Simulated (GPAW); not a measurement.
## Several settings converged on Tl (P-3m1, 2 atoms in the cell)

```
CELL_PARAMETERS angstrom
      1.72481    -2.98746     0.00000
      1.72481     2.98746     0.00000
      0.00000     0.00000     5.50344
ATOMIC_POSITIONS crystal
  Tl 0.33333 0.66667 0.25909
  Tl 0.66667 0.33333 0.75000
```

Base method: PBE, GPAW PAW datasets PBE (gpaw-data 1.0.1) (plane waves; GPAW).

Base settings: mode = pw; ecut = 550 eV; xc = PBE; kpts = 5 5 3; mesh shift (steps) = 0 0 0; occupations.name = methfessel-paxton; occupations.width = 0.1 eV; occupations.order = 0; nbands = -10; convergence.forces = 0.001 eV/Å.

The count of work is k-points × plane waves × bands × iterations; it is no time. Core times come from one kind of shared machine, to one figure; runs under 30 s give none.

**The k-point mesh at a smearing width of 0.02 eV**

In this ladder: occupations.width = 0.02 eV.

Only quantities that move along the ladder and can be compared are tabulated.

| kpts | free energy less the last step's (meV/atom) | pressure (GPa) | largest difference of a force vector from the last step's (eV/Å) | count of work / last | core time / last (rough) |
|---|---|---|---|---|---|
| 4 4 2 | 60.70 | 5.11 | 0.035 | 0.020 | – |
| 6 6 3 | 21.94 | 2.94 | 0.041 | 0.034 | – |
| 8 8 5 | 17.24 | 3.43 | 0.017 | 0.091 | 0.09 |
| 12 12 7 | 2.64 | 3.06 | 0.025 | 0.26 | 0.2 |
| 18 18 10 | -0.19 | 3.16 | 0.006 | 0.79 | 0.5 |
| 21 21 12 | 0.00 | 3.15 | 0.000 | 1.0 | 1 |

Coarsest kpts that holds the pressure within 0.05 GPa of the last step, with all finer ones: 18 18 10; the step before is off by 0.08 GPa.

Coarsest kpts that holds the forces within 0.02 eV/Å of the last step, with all finer ones: 18 18 10; the step before is off by 0.025 eV/Å.

Coarsest kpts that holds the free energy within 2 meV/atom of the last step, with all finer ones: 18 18 10; the step before is off by 2.6 meV/atom.

**The mesh under tetrahedron occupations**

In this ladder: occupations.name = improved-tetrahedron-method; occupations.width = default; occupations.order = default.

Only quantities that move along the ladder and can be compared are tabulated.

```csv
kpts,free energy less the last step's (meV/atom),pressure (GPa),largest difference of a force vector from the last step's (eV/Å),count of work / last,core time / last (rough)
5 5 3,10.58,3.34,0.007,0.028,–
7 7 4,5.60,3.13,0.061,0.044,–
11 11 6,-1.13,3.22,0.018,0.12,0.1
17 17 9,0.65,3.17,0.004,0.52,0.6
21 21 11,0.00,3.16,0.000,1.0,1
```

Coarsest kpts that holds the free energy within 5 meV/atom of the last step, with all finer ones: 11 11 6, at 0.12 of the last step's count of work and about 0.1 of the last step's time; the step before is off by 5.6 meV/atom.

Coarsest kpts that holds the forces within 0.01 eV/Å of the last step, with all finer ones: 17 17 9; the step before is off by 0.018 eV/Å.

Coarsest kpts that holds the pressure within 0.1 GPa of the last step, with all finer ones: 7 7 4, at 0.044 of the last step's count of work; the step before is off by 0.18 GPa.

On the base run: the starting cell has typed, rounded lattice constants, without a prior relaxation at this level. Its lattice was rescaled by up to half a per cent. One atom was moved a little off its site on purpose. In the base run, with a pressure of about 3 GPa the cell is away from its equilibrium volume at this level. Without a gap this mesh is coarse (it stands for a supercell whose shortest vector is 17 Å).

Left out of this page: 1 run of the series failed or unconverged.
